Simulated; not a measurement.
## Worked sum: formation energy of SiC (NiAs type, P6₃/mmc) from the elements

We look at the formation energy of SiC (NiAs type, P6₃/mmc) from the elements. Reaction: C (graphite) + Si (diamond) → SiC (NiAs type). A negative value means that the right-hand side lies lower. The value is per atom of the solid.

SiC (NiAs type, P6₃/mmc), 4 atoms in the cell; this is a structure built by hand that this text hasn't matched to a measured one. Conventional cell: a = b = 2.843 Å, c = 4.713 Å, α = β = 90.00°, γ = 120.00°.

Method: PAW, neutral cells at 0 K with nuclei at rest, on structures from PBE+D3(BJ). The program runs with its default PAW set. Other levels take these structures. The lattices are those relaxed with PBE+D3(BJ), so at other levels the solids can be strained, which adds to the spread.

Total energies of the cells in eV, at zero smearing width. They compare only within one column; the weights balance every element.

| cell | atoms | weight | r2SCAN+D4 | RPBE |
|---|---|---|---|---|
| SiC (NiAs type) | 4 | +2 | -1779.83862 | -1779.73342 |
| C (graphite) | 4 | −1 | -1006.96431 | -1008.87576 |
| Si (diamond) | 2 | −2 | -1278.37031 | -1277.78502 |

r2SCAN+D4: 2 × (-1779.83862) − (-1006.96431) − 2 × (-1278.37031) = 4.028 eV; dividing by 8 atoms gives 0.50 eV/atom.

RPBE: 2 × (-1779.73342) − (-1008.87576) − 2 × (-1277.78502) = 4.979 eV; dividing by 8 atoms gives 0.62 eV/atom.

What follows from the r2SCAN+D4 value: A formula unit of SiC has 2 atoms, so it forms with 0.5035 × 2 = 1.007 eV, or 97.2 kJ/mol at 96.485 kJ/mol per eV.
